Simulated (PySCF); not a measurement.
PySCF 2.14.0, BP86/def2-svp, df: C[SiH2]CC[Si](O)(O)O, 20 atoms. The geometry is a generated start, not checked to be a minimum at this level.

- task: energy
- method: bp86
- basis: def2-svp
- two-electron scheme: density fitting
- mol.max_memory: 3000 MB
- mf.max_cycle: 100
- mf.init_guess: minao (default)
- mf.DIIS: CDIIS (default)
- mf.diis_space: 8 (default)
- mf.conv_tol: 1e-09 (default)
- mf.grids.level: 3 (default)
- basis functions: 180
- grid points: 240656

```xyz
20

Si     1.7144    -0.2280    -1.3831
C      3.3207    -1.0176    -0.7529
C      0.4268    -0.1797     0.0141
C     -0.8993     0.4414    -0.4323
Si    -2.1801     0.5338     0.9718
O     -1.6344     1.4572     2.1986
O     -2.4854    -0.9493     1.5735
O     -3.5936     1.1638     0.4594
H      1.1895    -1.0127    -2.5124
H      1.9911     1.1394    -1.8499
H      3.1534    -2.0307    -0.3985
H      3.7485    -0.4498     0.0678
H      4.0655    -1.0661    -1.5404
H      0.2349    -1.1900     0.3818
H      0.8119     0.3847     0.8658
H     -0.7059     1.4384    -0.8310
H     -1.2941    -0.1402    -1.2667
H     -1.7336     2.4033     2.1484
H     -1.9214    -1.2831     2.2658
H     -4.2090     0.5851     0.0200
```

One run each on 2 threads, 1 BLAS thread. Values of level_shift (Hartree) tried: 0 (default), 0.1, 0.3, 1.

Which value of level_shift (Hartree) needs the fewest Fock builds, and what happens away from it?

Fewest Fock builds, within one of each other: 0 (default) with 13, 0.1 with 13. The count rises to 35 at 1. All converge to one solution.

```json
[
 {"level_shift (Hartree)": "0 (default)", "Fock builds": "13", "end": "same solution"},
 {"level_shift (Hartree)": "0.1", "Fock builds": "13", "end": "same solution"},
 {"level_shift (Hartree)": "0.3", "Fock builds": "15", "end": "same solution"},
 {"level_shift (Hartree)": "1", "Fock builds": "35", "end": "same solution"}
]
```
